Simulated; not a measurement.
**A computed series for Mg: response to strain**

The parent structure is Mg in the hcp (Mg type) structure (space group P6_3/mmc, No. 194; a = 3.1751 Å, c = 5.1628 Å; relaxed with 0.1 eV smearing).

Strains are applied to the cell and any free atomic positions relax.

Method: DFT with PBEsol, PAW potentials and a 420 eV plane-wave cutoff, no spin-orbit coupling.

Candidates:
(a) isotropic strain −3.00 %
(b) isotropic strain +2.00 %
(c) isotropic strain +1.50 %

Notes on the quantities. energy relative to the base: free energy F.

### Question
Order them by energy relative to the base, lowest first.

### Answer
(c) isotropic strain +1.50 % (+5.1 meV/atom), (b) isotropic strain +2.00 % (+8.9 meV/atom), (a) isotropic strain −3.00 % (+23 meV/atom)

No phonon test of stability was made.
